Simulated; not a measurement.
For ZrSi2 (model structure, started from the fluorite type, Fm-3m, No. 225, 3 atoms in the cell), PBEsol (plane waves, PAW) gives:

```
Item                                   Result
------------------------------  -------------
equilibrium lattice constant a        6.223 Å
formation enthalpy              0.171 eV/atom
```

**Question.** What does PBE-D3(BJ) (PAW) give for the same quantities?

**Answer.** 
- lattice constant a: 6.214 Å (falls by 0.1 %)
- formation enthalpy: 0.200 eV/atom (grows by 0.029 eV/atom)

Changes are worked out from the printed values.

Unless a cell is named, each level is at its own relaxed cell (PBEsol 20.09, PBE-D3(BJ) 20.00 Å³/atom).

The program's density-functional and Hartree–Fock values are scalar-relativistic unless marked +SOC, with PAW data made under PBE.

A model structure was made by putting elements into a prototype or built by hand; it is no filed structure, need not be a known phase, and can be a saddle point held by its symmetry.
